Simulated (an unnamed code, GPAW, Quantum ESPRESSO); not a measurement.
**One structure in several programs: BaCd2 (Imma, 6 atoms in the cell)**

Self-consistent single point.

```yaml
crystal:
  lattice:
    - [-2.60045, 4.11620, 4.25148]
    - [2.60045, -4.11620, 4.25148]
    - [2.60045, 4.11620, -4.25148]
  atoms:
    - { symbol: Ba, position: [0.70133, 0.45133, 0.25000] }
    - { symbol: Ba, position: [0.29867, 0.54867, 0.75000] }
    - { symbol: Cd, position: [0.72653, 0.16407, 0.56246] }
    - { symbol: Cd, position: [0.27347, 0.83593, 0.43754] }
    - { symbol: Cd, position: [0.10161, 0.16407, 0.93754] }
    - { symbol: Cd, position: [0.89839, 0.83593, 0.06246] }
```

Shared settings, as the unnamed code writes them: kpoints.mp_grid.grid = 3 3 3; scf.occupations.method = fermi_dirac; scf.occupations.width = 0.0073 Ry. Potentials and cutoffs stand in the table.

```tsv
code	model	pressure (GPa)	largest force (eV/Å)	cutoff
unnamed code	PBEsol, PAW files made with PBE	0.05	0.111	30.9 Ry
GPAW	PBEsol, GPAW PAW datasets PBEsol (made by gpaw-setup)	0.04	0.116	600 eV
Quantum ESPRESSO	PBEsol, GBRV 1.5 ultrasoft (PBESOL) pseudopotentials	-0.07	0.119	40 Ry
```

Size of the force on each atom (eV/Å): Sizes of forces hide their directions.

| code | Ba1 | Ba2 | Cd3 | Cd4 | Cd5 | Cd6 |
|---|---|---|---|---|---|---|
| unnamed code | 0.111 | 0.111 | 0.102 | 0.102 | 0.102 | 0.102 |
| GPAW | 0.116 | 0.116 | 0.109 | 0.109 | 0.109 | 0.109 |
| Quantum ESPRESSO | 0.119 | 0.119 | 0.099 | 0.099 | 0.099 | 0.099 |

The spread over the programs that give each value: pressure within 0.12 GPa; largest force within 0.008 eV/Å.

The unnamed code's pressure is given at a fixed set of plane waves, as the other plane-wave codes print theirs.

On the base mesh (4 4 4) the same programs gave: the unnamed code pressure -0.12 GPa; Quantum ESPRESSO pressure -0.23 GPa; GPAW pressure -0.12 GPa. The largest force there was only 0.025 eV/Å in the unnamed code, 0.026 in Quantum ESPRESSO and 0.028 in GPAW, so most of the forces in the tables come from the coarse 3 3 3 mesh. That the programs agree on them doesn't make them converged.

The starting cell comes from a database of computed structures (which also holds hypothetical and non-ambient phases and stackings), without a prior relaxation at this level. Its lattice was rescaled by a random factor within 2.5 % of one.

Left out of this page: CP2K (on another mesh).

Keys are those of the unnamed code.
